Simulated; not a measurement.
Reference: BeO (P6_3mc), PBE, rigid bands (plane waves, PAW, scalar-relativistic); axes and stresses refer to this cell.

```
BeO
1.0
    2.69285     0.00000     0.00000
   -1.34642     2.33207     0.00000
    0.00000     0.00000     4.37287
Be O
2 2
Cartesian
  0.00000   1.55472  -0.00597
  1.34642   0.77736   2.18047
  0.00000   1.55472   1.64579
  1.34642   0.77736   3.83223
```

The Seebeck coefficient, n-type 1e19 cm⁻³ is -235 μV/K and the hole conductivity mass comes out as 1.85 mₑ. The hole mass along z is 1.14 mₑ.

### Question
Change: uniaxial stress along c of 10 GPa (compression positive). What happens to Seebeck coefficient, n-type 1e19 cm⁻³, hole conductivity mass, hole mass along z?

### Answer
Seebeck coefficient, n-type 1e19 cm⁻³ moves little, to -238 μV/K; hole conductivity mass shrinks to 1.19 mₑ; hole mass along z shrinks to 0.54 mₑ.

### Question
Change: uniaxial stress along c of 20 GPa (compression positive). What happens to Seebeck coefficient, n-type 1e19 cm⁻³, hole conductivity mass, hole mass along z?

### Answer
Seebeck coefficient, n-type 1e19 cm⁻³ moves little, to -241 μV/K; hole conductivity mass falls to 1.12 mₑ; hole mass along z decreases to 0.52 mₑ.

Masses are for dilute carriers at 300 K, harmonic means over directions unless an axis is named. Seebeck coefficients are for the stated density at 300 K, with one relaxation time for all states and whether or not that doping can be reached. Spin-orbit coupling is left out unless a row names it. Stresses and pressures are the targets of the relaxation.  The structure type is held under load, also where the real crystal would transform.
